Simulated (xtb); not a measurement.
xtb 6.7.1, GFN2-xTB: Sr(NMe2)(nacnac) (CC1=CC(C)=[N](C)->[Sr]([N](C)C)[N]1C), 32 atoms. The geometry is a generated start, not checked to be a minimum at this level.

| Quantity | Value |
|---|---|
| method | GFN2-xTB |
| --acc | 1 (default) |
| --etemp (K) | 300 (default) |
| detailed input (--input) | none: ANC optimiser, Lindh (1995) Hessian, microcycle=20, maxdispl=1.0, hlow=0.01 (default) |
| basis functions | 77 |
| valence electrons | 72 |

The structure is relaxed from this start with --opt LEVEL for the levels crude, sloppy, loose, lax, normal, tight, vtight, extreme, once each. Up to the end of the extreme run atoms move by at most 2.1 Å along an axis.

Problem. Which level is enough to come within 1 meV of the tightest end point?

Solution. tight: 62 cycles against 68, ending 0.034 meV above.

```tsv
level	cycles	energy above the extreme run (meV)	gradient norm (eV/Å)
crude	1	69	0.11
sloppy	1	69	0.11
loose	1	69	0.11
lax	1	69	0.11
normal	47	1.3	0.032
tight	62	0.034	0.0074
vtight	67	under 0.01	0.0024
extreme	68	—	0.0015
```
